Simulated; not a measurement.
In a bare Cu wire along [110], 9 atoms a period, spin-degenerate bands cross the Fermi level 7 times between Γ and the zone edge.

These are PBE (plane waves to 420 eV, PAW) values and carry that method's errors. Mesh 1×1×24. No spin polarisation. It repeats along c; a and b span vacuum. An idealised model, cut from the bulk lattice. It keeps the symmetry and period of its start, so it need not be a minimum against all distortions.

Task: What are the conductance and the two-terminal resistance of a perfect, endless piece?

Result: Each crossing on the half of the zone with k > 0 has a partner at −k, so it gives one mode in each direction. Counting spin there are 14 modes, each carrying e²/h = 38.74 μS. G = 14 × 38.74 = 542.4 μS and R = 1/G = 1.84 kΩ, whatever the length. Scattering by phonons, roughness and contacts can only raise R.
